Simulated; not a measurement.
## AlN (zinc blende type) under epitaxial strain on (001)

In-plane vectors held, the normal and the atoms relaxed at PBE; strains carry about 0.1 % of mesh error. Materials are held in the type named, stable or not.

Values marked by level come from PBE (plane waves to 420 eV, PAW); r2SCAN (plane waves to 500 eV, PAW); PBE with spin-orbit coupling (plane waves to 420 eV, PAW); HSE06 (plane waves to 420 eV, PAW); HSE06 with spin-orbit coupling (plane waves to 420 eV, PAW). Geometries and values that name no level are of the first. Values not marked SOC have no spin–orbit coupling; PBE gaps are too small against experiment. HSE06 ran on meshes of its own (7×7×5, 6×6×4, 6×6×5, 5×5×4); its edges and gaps are taken over the mesh and over extra points off it, mostly where PBE has its edges.

```
in-plane lattice of  strain a1 (%)  strain a2 (%)  strain along the normal (%)  PBE gap (eV)  HSE06 gap (eV)  HSE06+SOC gap (eV)
-------------------  -------------  -------------  ---------------------------  ------------  --------------  ------------------
AlN -2 %                     -2.00          -2.00                        +2.02          3.20            4.42                4.42
SiC                          -0.53          -0.53                        +0.54          3.28            4.50                4.50
GaN -3 %                     +0.21          +0.21                        -0.22          3.29            4.50                4.50
AlN +1 %                     +1.00          +1.00                        -1.08          3.20            4.41                4.40
AlN +2 %                     +2.00          +2.00                        -2.22          3.09            4.29                4.29
GaN -1 %                     +2.27          +2.27                        -2.54          3.06            4.26                4.26
AlN +3 %                     +3.00          +3.00                        -3.42          2.99            4.19                4.19
BP                           +3.30          +3.30                        -3.79          2.97            4.16                   –
GaN                          +3.30          +3.30                        -3.79          2.97            4.16                4.16
```
